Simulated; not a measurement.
**The (211) surface of fcc Cu in its 1x1 cell, outermost plane spacing 0.74 Å in the ideal cut**

Method: PBE (plane waves to 420 eV, PAW).

Model: 15-atom slab, 10.4 Å thick at the start (thin: gaps and levels are the slab's own), 15x6x1 mesh, Fermi-Dirac 0.1 eV, dipole correction, all atoms relaxed; start symmetry kept, larger cells not searched; no spin, no spin-orbit, no U.

```json
{
 "surface energy (mean of both faces)": "1.52 J/m²",
 "surface_energy_before_relaxation": "1.56 J/m²",
 "work_function_of_the_top_face": "4.49 eV",
 "energy_released_by_relaxation": "0.079 eV",
 "cost": "very roughly 11 core-minutes"
}
```
